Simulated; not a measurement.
A geometry from early in the relaxation of the (10-11) surface of bulk hexagonal BN (AA') in its 1x1 cell (cut with top plane B, bottom plane B), relaxed from an ideal cut (the real face may reconstruct), outermost plane spacing 0.34 Å in the ideal cut (one of several cuts of this face), with 2 B a cell over the bulk's ratio.

Host crystal: bulk hexagonal BN (AA'), with a band gap (PBE-D3(BJ), scalar-relativistic without spin-orbit coupling).

```xyz
22
Lattice="2.5065 0.0000 0.0000 -1.2532 6.9677 0.0000 0.0000 0.0000 27.0000" Properties=species:S:1:pos:R:3 pbc="T T T"
B      1.2532     4.9440     8.1715
B      1.2532     1.3475     8.5153
N      0.0000     1.1221     9.2028
N      1.2532     4.4932     9.5466
B      0.0000     4.2678    10.2342
B      0.0000     0.6713    10.5779
N      1.2532     0.4459    11.2655
N      0.0000     3.8170    11.6092
B      1.2532     3.5916    12.2968
B      0.0000     6.9628    12.6406
N      1.2532     6.7374    13.3281
N      1.2532     3.1408    13.6719
B      0.0000     2.9154    14.3594
B      1.2532     6.2866    14.7032
N      0.0000     6.0611    15.3908
N      0.0000     2.4646    15.7345
B      1.2532     2.2392    16.4221
B      0.0000     5.6103    16.7658
N      1.2532     5.3849    17.4534
N      1.2532     1.7884    17.7971
B      0.0000     1.5630    18.4847
B      1.2532     4.9341    18.8285
```

Set-up: 22 atoms, B12N10, 10.7 Å thick at the start; mesh 10x4x1; 0.025 eV smearing; dipole correction on; one frame; held to the part of the start's symmetry that mesh and held atoms allow; no spin (no spin-polarised run to compare, though such a face may carry moments), no spin-orbit, no U.

Q: Which of the free atoms feel forces over three tenths of the largest in PBE with D3(BJ) dispersion, and what are they?

A: 

| atom | Fx (eV/Å) | Fy | Fz |
|---|---|---|---|
| N4 | 0.00 | 0.20 | -0.49 |
| B6 | 0.00 | -0.20 | 0.49 |
| B17 | 0.00 | 0.20 | -0.49 |
| N19 | 0.00 | -0.20 | 0.49 |
| B1 | 0.00 | -0.21 | 0.39 |
| B22 | 0.00 | 0.21 | -0.39 |
| B2 | 0.00 | 0.15 | -0.38 |
| B21 | 0.00 | -0.15 | 0.38 |
| N3 | 0.00 | 0.08 | -0.16 |
| N20 | 0.00 | -0.08 | 0.16 |
